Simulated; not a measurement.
Start from AgCl in the rock salt structure (space group Fm-3m, No. 225; a = 5.6115 Å). Axes: x, y, z lie along the cube axes.

Calculations: PBE/PAW, no spin-orbit coupling.

For the base:

The smallest direct gap comes out as 2.88 eV.

It is then changed as follows: uniaxial strain ε_zz = −2.50 %, all other strain components held at zero; the atoms relax in the strained cell.

Task: What does the calculation give for the energy relative to the base, stress and smallest direct gap after the change?

Result: The energy increases by 2.6 meV/atom; the stress (xx, yy, zz, yz, xz, xy; compression positive) is (1.00, 1.00, 1.58, 0.00, 0.00, 0.00) GPa; the smallest direct gap goes up by 0.075 eV to 2.96 eV.

Stability against distortions was not tested.
